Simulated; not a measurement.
Data:

End structure of the (100) surface of C49 TiSi2 in its 1x1 cell (cut with top plane 4 Si + 2 Ti, bottom plane 4 Si + 2 Ti), outermost plane spacing 1.77 Å in the ideal cut:

```yaml
crystal:
  lattice:
    - [3.57896, 0.00000, 0.00000]
    - [0.00000, 13.55734, 0.00000]
    - [0.00000, 0.00000, 27.00000]
  atoms:
    - { symbol: Si, position: [0.25000, 0.94201, 0.29747] }
    - { symbol: Si, position: [0.25000, 0.24921, 0.30306] }
    - { symbol: Si, position: [0.75000, 0.75079, 0.30306] }
    - { symbol: Si, position: [0.75000, 0.05799, 0.29747] }
    - { symbol: Ti, position: [0.25000, 0.60567, 0.30702] }
    - { symbol: Ti, position: [0.75000, 0.39433, 0.30702] }
    - { symbol: Si, position: [0.25000, 0.43957, 0.36775] }
    - { symbol: Si, position: [0.25000, 0.75407, 0.36639] }
    - { symbol: Si, position: [0.75000, 0.24593, 0.36639] }
    - { symbol: Si, position: [0.75000, 0.56043, 0.36775] }
    - { symbol: Ti, position: [0.25000, 0.10001, 0.36959] }
    - { symbol: Ti, position: [0.75000, 0.89999, 0.36959] }
    - { symbol: Si, position: [0.25000, 0.94076, 0.43428] }
    - { symbol: Si, position: [0.25000, 0.25010, 0.43369] }
    - { symbol: Si, position: [0.75000, 0.74990, 0.43369] }
    - { symbol: Si, position: [0.75000, 0.05924, 0.43428] }
    - { symbol: Ti, position: [0.25000, 0.60228, 0.43401] }
    - { symbol: Ti, position: [0.75000, 0.39772, 0.43401] }
    - { symbol: Si, position: [0.25000, 0.44114, 0.50000] }
    - { symbol: Si, position: [0.25000, 0.75028, 0.50000] }
    - { symbol: Si, position: [0.75000, 0.24972, 0.50000] }
    - { symbol: Si, position: [0.75000, 0.55886, 0.50000] }
    - { symbol: Ti, position: [0.25000, 0.10282, 0.50000] }
    - { symbol: Ti, position: [0.75000, 0.89718, 0.50000] }
    - { symbol: Si, position: [0.25000, 0.94076, 0.56572] }
    - { symbol: Si, position: [0.25000, 0.25010, 0.56631] }
    - { symbol: Si, position: [0.75000, 0.74990, 0.56631] }
    - { symbol: Si, position: [0.75000, 0.05924, 0.56572] }
    - { symbol: Ti, position: [0.25000, 0.60228, 0.56599] }
    - { symbol: Ti, position: [0.75000, 0.39772, 0.56599] }
    - { symbol: Si, position: [0.25000, 0.43957, 0.63225] }
    - { symbol: Si, position: [0.25000, 0.75407, 0.63361] }
    - { symbol: Si, position: [0.75000, 0.24593, 0.63361] }
    - { symbol: Si, position: [0.75000, 0.56043, 0.63225] }
    - { symbol: Ti, position: [0.25000, 0.10001, 0.63041] }
    - { symbol: Ti, position: [0.75000, 0.89999, 0.63041] }
    - { symbol: Si, position: [0.25000, 0.94201, 0.70253] }
    - { symbol: Si, position: [0.25000, 0.24921, 0.69694] }
    - { symbol: Si, position: [0.75000, 0.75079, 0.69694] }
    - { symbol: Si, position: [0.75000, 0.05799, 0.70253] }
    - { symbol: Ti, position: [0.25000, 0.60567, 0.69298] }
    - { symbol: Ti, position: [0.75000, 0.39433, 0.69298] }
```

Set-up: 42 atoms, Si28Ti14, 10.6 Å thick at the start; mesh 11x3x1; 0.1 eV smearing; dipole correction on; all atoms relaxed; start symmetry kept, larger cells not searched; no spin, no spin-orbit, no U.

Task: Predict the work function of the top face from PBE run with an electronic-structure code.

Result: 4.44 eV
